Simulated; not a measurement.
**TlBr: response to strain**

The parent structure is TlBr in the CsCl type structure (space group Pm-3m, No. 221).

```
TlBr
1.0
    4.05322     0.00000     0.00000
    0.00000     4.05322     0.00000
    0.00000     0.00000     4.05322
Tl Br
1 1
Direct
  0.00000   0.00000   0.00000
  0.50000   0.50000   0.50000
```

Cartesian axes are those of the cell as printed.

Strains are applied to the cell and any free atomic positions relax.

Computed with PBE (PAW; 420 eV plane waves; without spin-orbit coupling).

Notes on the quantities. pressure: mean of the normal stresses, compression positive.

```tsv
variant	band gap	electron mass	pressure
base	1.99 eV	0.18 mₑ along k, 0.24 mₑ across (at X)	-0.01 GPa
uniaxial strain ε_zz = −3.00 %	?	0.16 mₑ along k, 0.23 mₑ across (at X)	?
uniaxial strain ε_zz = −2.50 %	1.81 eV	0.17 mₑ along k, 0.23 mₑ across (at X)	0.52 GPa
uniaxial strain ε_zz = −2.00 %	?	0.17 mₑ along k, 0.24 mₑ across (at X)	0.41 GPa
uniaxial strain ε_zz = −1.50 %	1.89 eV	0.17 mₑ along k, 0.24 mₑ across (at X)	0.30 GPa
uniaxial strain ε_zz = −0.50 %	1.96 eV	0.18 mₑ along k, 0.24 mₑ across (at X)	0.09 GPa
uniaxial strain ε_zz = +0.50 %	1.99 eV	0.18 mₑ along k, 0.24 mₑ across (at X)	-0.10 GPa
uniaxial strain ε_zz = +1.00 %	1.98 eV	0.18 mₑ along k, 0.24 mₑ across (at X)	-0.20 GPa
uniaxial strain ε_zz = +2.00 %	1.97 eV	0.18 mₑ along k, 0.25 mₑ across (at X)	-0.38 GPa
uniaxial strain ε_zz = +3.00 %	1.95 eV	0.19 mₑ along k, 0.25 mₑ across (at X)	-0.55 GPa
```

**Question.** Complete the table.

**Answer.** 
- uniaxial strain ε_zz = −3.00 %, band gap: 1.78 eV
- uniaxial strain ε_zz = −3.00 %, pressure: 0.64 GPa
- uniaxial strain ε_zz = −2.00 %, band gap: 1.85 eV

With Tl present, leaving out spin-orbit coupling can change the band edges. Effective masses come from finite differences of ±0.01 Å⁻¹. Along k means along the line from Γ to the band edge. Stability against distortions was not tested.
